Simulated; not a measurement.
A 48-atom cell of Al on the W site in monolayer 1H WS2, charge 0, off equilibrium (a step of a relaxation). All values below come from PBE, PAW (plane waves to 420 eV). 3×3×1 Γ-centred k-points, spin-polarised from a moment of 1 μB. The relaxation began from host sites, with small random moves.

```
48
Lattice="12.750 0.000 0.000 -6.375 11.041 0.000 0.000 0.000 20.000" Properties=species:S:1:pos:R:3 pbc="T T T"
Al     0.030     1.882    10.008
S      1.651     0.861    11.481
S      1.679     0.876     8.503
W     -1.626     4.704    10.012
S      0.048     3.795    11.499
S      0.036     3.754     8.541
W     -3.194     7.367    10.001
S     -1.599     6.508    11.598
S     -1.592     6.497     8.415
W     -4.726     9.999     9.989
S     -3.139     9.175    11.597
S     -3.143     9.175     8.409
W      3.292     1.801     9.993
S      4.831     0.886    11.597
S      4.835     0.878     8.398
W      1.694     4.738    10.008
S      3.211     3.671    11.562
S      3.196     3.675     8.448
W      0.004     7.383    10.005
S      1.600     6.515    11.610
S      1.598     6.505     8.401
W     -1.569    10.107     9.999
S      0.001     9.199    11.600
S      0.006     9.198     8.405
W      6.367     1.843     9.999
S      7.898     0.879    11.605
S      7.893     0.874     8.400
W      4.796     4.602     9.998
S      6.369     3.671    11.587
S      6.371     3.671     8.415
W      3.189     7.359    10.005
S      4.777     6.436    11.579
S      4.775     6.438     8.426
W      1.574    10.102    10.006
S      3.139     9.176    11.598
S      3.133     9.171     8.408
W      9.431     1.789    10.000
S     11.093     0.904    11.493
S     11.075     0.896     8.486
W      7.949     4.586    10.001
S      9.557     3.685    11.551
S      9.566     3.687     8.457
W      6.363     7.371    10.004
S      7.962     6.438    11.566
S      7.960     6.441     8.440
W      4.694    10.070    10.003
S      6.356     9.215    11.563
S      6.332     9.205     8.441
```

Q: Which atoms (counted from 1) feel the largest forces, and how much energy is released by the end of this relaxation?

A: 
| atom | Fx | Fy | Fz | size (eV/Å) |
|---|---|---|---|---|
| W16 | -0.88 | -0.58 | 0.08 | 1.05 |
| W10 | -0.33 | 0.96 | 0.14 | 1.02 |
| S6 | -0.05 | -0.11 | -0.80 | 0.81 |
| S5 | -0.14 | -0.30 | 0.72 | 0.80 |
| W37 | 0.68 | 0.39 | -0.05 | 0.78 |
| S3 | -0.39 | -0.03 | -0.62 | 0.73 |
Relaxation lowers the energy by 0.38 eV.
